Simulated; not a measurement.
**Input and output of a self-consistent single point for BN (R3m, 2 atoms in the cell) (unnamed code)**

Method of the run: PBE (plane waves, PAW; the unnamed code).

Input:

Unnamed-code input:
```yaml
crystal:
  lattice:
    - [0.000000, 1.798462, 1.798462]
    - [1.798462, 0.000000, 1.798462]
    - [1.798462, 1.798462, 0.000000]
  atoms:
    - { symbol: B, position_ang: [0.028869, 0.028869, 0.028869] }
    - { symbol: N, position_ang: [0.899231, 0.899231, 0.899231] }
basis:
  ecutwfc: 30.9 Ry
kpoints:
  mp_grid: { grid: [12, 12, 12] }
hamiltonian:
  xc: pbe
  pseudopotentials: { kind: paw }
scf:
  occupations: { method: fermi_dirac, width: 0.0015 Ry }
output:
  forces: true
  eigenvalues: true
  stress: true
```

Log, with long lists cut:

```
WARN dft: RAYON_NUM_THREADS=1 ignored (pool sized by the plan → 1); use --threads N
Pseudopotentials: kind: paw
Pseudopotential: B, paw, valence charge 3
Pseudopotential: N, paw, valence charge 5
Crystal: 2 atoms, lattice volume = 11.634 Å³
Basis set: ecut = 420.4159175005146 eV, 259 PW (Γ), exchange–correlation on 36×36×36 points (8 copies of the dense FFT grid, shifted against one another)
Bands: 8, of which v1, the nominal top of the filled ones, is band 4 counted from 1 (3 counted from 0)
Symmetry: 6 space group operations
Space group: R3m (ITA 160), of the structure as read, at distance tolerance 2.3e-5 Å
k-points: 189 of 1728 (time reversal used)
Initial density: superposition of atomic densities (neutral atoms: chi_scale 0, normalization atom), corrected by the library's trained network
Initial wavefunctions: pseudopotential atomic-orbital guess
Eigensolver: davidson
Functional: x = pbe(κ = 0.804, μ = 0.2195149727645171), c = pbe(β = 0.06672455060314922)
SCF iter   1: F=—  HF=-542.234433 eV  |F-HF|=—  |Δ(HF+E_count)|=         —  Δρ=1.60e-3  dr2=1.22e-4  ethr=1.77e-3  ⟨swp⟩=4.8  Hψ=9768  notcnv=0
all-band conjugate gradients solve this SCF's bands
preconditioner: auto → none
SCF iter   2: F=—  HF=-542.234655 eV  |F-HF|=—  |Δ(HF+E_count)|=   2.21e-4  Δρ=8.51e-4  dr2=2.39e-5  ethr=1.53e-6  ⟨swp⟩=2.0  Hψ=3780  notcnv=0
SCF iter   3: F=—  HF=-542.234730 eV  |F-HF|=—  |Δ(HF+E_count)|=   7.59e-5  Δρ=3.01e-4  dr2=7.43e-6  ethr=2.99e-7  ⟨swp⟩=2.6  Hψ=2299  notcnv=0
iter 4 did not close the SCF: its close was put off for the readings that it lacked (scf_convergence_deferred on its scf_iter line)
SCF iter   4: F=-542.234735 eV  HF=-542.234735 eV  |F-HF|=5.14e-8  |Δ(HF+E_count)|=   4.13e-6  Δρ=3.04e-5  dr2=3.23e-8  ethr=9.28e-8  ⟨swp⟩=2.7  Hψ=2387  notcnv=0
iter 5 did not close the SCF: its close was put off for the readings that it lacked (scf_convergence_deferred on its scf_iter line)
SCF iter   5: F=-542.234735 eV  HF=-542.234735 eV  |F-HF|=8.74e-9  |Δ(HF+E_count)|=   4.98e-8  Δρ=1.02e-5  dr2=3.21e-9  ethr=4.04e-10  ⟨swp⟩=2.6  Hψ=2247  notcnv=0
SCF iter   6: F=-542.234735 eV  HF=-542.234735 eV  |F-HF|=1.11e-10  |Δ(HF+E_count)|=   9.58e-9  Δρ=1.23e-6  dr2=3.99e-11  ethr=4.01e-11  ⟨swp⟩=1.2  Hψ=4558  notcnv=0
SCF 1 converged in 6 iterations: F = -542.234735 eV  dr2 = 3.99e-11
SCF converged after 6 iterations
Free energy (F): -542.234735 eV
Harris-Foulkes:  -542.234735 eV  (|F-HF|=1.11e-10)
Internal energy: -542.234735 eV  (E = F + TS)
E sigma→0 (E₀):  -542.234735 eV
Fermi energy:    13.782126 eV
--- Per-component energies (eV) ---
  E_band       = 27.762614
  E_kinetic    = 186.564697
  E_local      = -174.021266  (includes V_loc(G=0)·N_el)
  E_nonlocal   = 56.754214
  E_hartree    = 48.774915
  E_xc         = -93.672995
  E_vxc        = -116.526727  (∫ρ·V_xc dr)
  E_paw        = -206.555632  (= ΣΔE_a)
  E_vpaw       = -22.558239  (= ΣTr[D̂ρ^β])
  E_aug_tail   = 0.000103  (compensation charges beyond the density's cutoff)
  E_ewald      = -360.078770
  E_smearing   = -0.000000  (= −TS)
  E_closure    = -0.000000  (closes the sum)
  Σ components = -542.234735   (vs F -542.234735, Δ=0.00e0)
--- Forces (eV/Å), atoms counted from 1 ---
  atom   1  B     -0.80767800    -0.80767800    -0.80767800
  atom   2  N      0.80767682     0.80767682     0.80767682
  max |Σ_I F_I| component: 1.18e-6 eV/Å
--- Stress (GPa, compression-positive) ---
        9.775131       1.561001       1.561001
        1.561001       9.775131       1.561001
        1.561001       1.561001       9.775131
  P = ⅓ Tr σ = 9.7751 GPa (97.751 kbar)
  The stress holds the Pulay correction. Without it, at fixed plane waves, as pw.x and ABINIT print it: P = 8.7171 GPa
--- Band table (eV; the first three rows and the last of 189) ---
  k-point 0: bands = ["-8.9826", "10.8685", "11.6837", "11.6837", "20.1095", "20.1095", "20.7886", "22.0123"]
  k-point 1: bands = ["-8.8110", "10.4534", "10.9809", "11.5084", "20.3490", "20.3594", "21.1169", "22.5268"]
  k-point 2: bands = ["-8.3031", "8.4527", "10.3929", "11.0781", "20.7513", "20.8839", "21.8185", "23.8008"]
  k-point 188: bands = ["-4.7188", "0.4637", "9.5457", "9.5457", "21.7698", "22.3976", "22.3976", "27.0964"]
```

The run converged in 6 iterations.

The starting cell has typed, rounded lattice constants, without a prior relaxation at this level. Its lattice was rescaled by up to half a per cent. One atom was moved a little off its site on purpose. With a pressure of about 10 GPa the cell is away from its equilibrium volume at this level. Forces in this geometry exceed 1 eV/Å. The unnamed code's pressure includes its estimate of the finite-basis (Pulay) stress. Without the estimate this run gives 8.72 GPa.
